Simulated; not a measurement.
A geometry from early in the relaxation of a constructed model of the (100) surface of fcc Ag, a layer of Co in place of the second plane (bottom of the slab: a bare face, its two planes held).

```
CELL_PARAMETERS angstrom
      2.93338     0.00000     0.00000
      0.00000     2.93338     0.00000
      0.00000     0.00000    26.50000
ATOMIC_POSITIONS crystal
  Ag 0.50000 0.50000 0.30862
  Ag 0.00000 0.00000 0.38689
  Ag 0.50000 0.50000 0.46517
  Ag 0.00000 0.00000 0.54344
  Co 0.50000 0.50000 0.61741
  Ag 0.00000 0.00000 0.69138
```

Set-up: 6 atoms, 10.1 Å thick at the start (thin: gaps and levels are the slab's own); mesh 13x13x1; 0.1 eV smearing; dipole correction on; one frame; symmetry of the start imposed; spin-polarised, no spin-orbit, no U.

### Question
Which of the free atoms feel forces over three tenths of the largest in PBE run with an electronic-structure code, and what are they? Held atoms (counted from 1): 1, 2.

### Answer


| atom | Fx (eV/Å) | Fy | Fz |
|---|---|---|---|
| Ag6 | 0.00 | 0.00 | -0.66 |
| Ag4 | 0.00 | 0.00 | 0.51 |
